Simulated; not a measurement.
Effect of Si on a Mg site, symmetric start on Mg

Base system: a 16-atom supercell of Mg in the hcp (Mg type) structure (space group P6_3/mmc, No. 194; a = 3.1862 Å, c = 5.2235 Å) at its relaxed geometry.

Now apply this change: one Mg atom is replaced by Si, atoms relaxed at fixed cell.

All numbers come from DFT with PBE, PAW potentials and a 420 eV plane-wave cutoff, no spin-orbit coupling, earlier PAW set. k-mesh 6×6×6 (Γ-centred); smearing 0.05 eV (Fermi–Dirac).

```tsv
quantity	base	changed	shift
largest displacement of a host atom from its site in the perfect cell	–	0.07 Å	–
```

Cost of the whole job for the changed cell (relaxation, final SCF and bands): about 7 core-minutes (a rough figure).

In so small a cell the defect repeats every few ångströms: this is an ordered compound, not a dilute defect. The defect started on the symmetric site and kept its symmetry, so it may sit on a saddle. All final runs are without spin polarisation. The defect cell is not spin-polarised.
